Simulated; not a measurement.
The reference is AlAs in the zinc blende structure (space group F-43m, No. 216; a = 5.728 Å).

(Cell as relaxed with PBE.)

Levels (PAW): PBE (420 eV, no SOC); PBEsol (420 eV, no spin-orbit coupling).

Each level relaxes its own structure.

```tsv
base	PBE	PBEsol
volume per atom	23.50 Å³	22.84 Å³
lattice parameter a	5.728 Å	5.675 Å
band gap	1.50 eV	1.34 eV
```

Now apply this change: full substitution Al → Mg, then cell and atoms are relaxed.

```tsv
quantity	PBE	PBEsol
lattice parameter a	6.080 Å	(withheld)
band gap	zero	(withheld)
```

### Question
Predict the PBEsol column.

### Answer

- lattice parameter a, PBEsol: 6.013 Å
- band gap, PBEsol: zero

PBE's lattice parameter a lies 0.067 Å above PBEsol's (1.1 %); the two agree on the band gap. Neither level is exact; PBEsol is the comparison here, not a measurement.

No phonon test of stability was made. As relaxed here, MgAs is a hypothetical phase, not in the database extracts checked. The final runs are not spin-polarised. An odd electron count without spin: MgAs.
